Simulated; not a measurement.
Consider interstitial H in polar orthorhombic ZrO2 with all lengths changed by -1 %, charge state +1. The step: one H atom jumps by itself; the atom moves 1.31 Å along (0.19, 0.13, -0.11) of the unit cell; the moving atom starts with neighbours O at 0.98, O at 1.93 Å and ends with O at 1.00, O at 1.74, O at 2.02 Å. DFT values are from the program (plane-wave PAW, 420 eV unless said) in a cell of 96 host sites, spin-restricted, static, with no finite-size correction. The host's phase is taken as given; its stability against other phases was not computed. The charge state is imposed; whether it is stable for some Fermi level was not computed. Sites that were not tried may lie lower. For the PBE band: the saddle point's order was not checked.

| Level | Forward barrier (eV) | Cost of the band or of the saddle's single point |
|---|---|---|
| PBE, the Γ point alone, band relaxed | 0.40 | about 14 core-minutes (a rough figure) |
| PBE, a 2×2×2 k-point mesh shifted by half a step, same geometries | 0.40 | roughly 2.2 core-minutes |

The program is a quantum-chemistry and plane-wave code.
